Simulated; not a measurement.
# Na₃Bi (P6₃/mmc, No. 194): properties by level of theory

```csv
level (code),lattice parameter a (Å),lattice parameter c (Å),formation enthalpy (eV/atom)
LDA,5.306,(withheld),(withheld)
PBE,5.477,9.749,-0.392
PBEsol,(withheld),9.633,-0.388
```

Q: Fill in the missing entries.

A: 
- LDA, lattice parameter c (Å): 9.437
- LDA, formation enthalpy (eV/atom): -0.421
- PBEsol, lattice parameter a (Å): 5.412

The program's density-functional and Hartree–Fock values are scalar-relativistic unless marked +SOC, with PAW data made under PBE.

Static lattice: no zero-point or thermal effects.
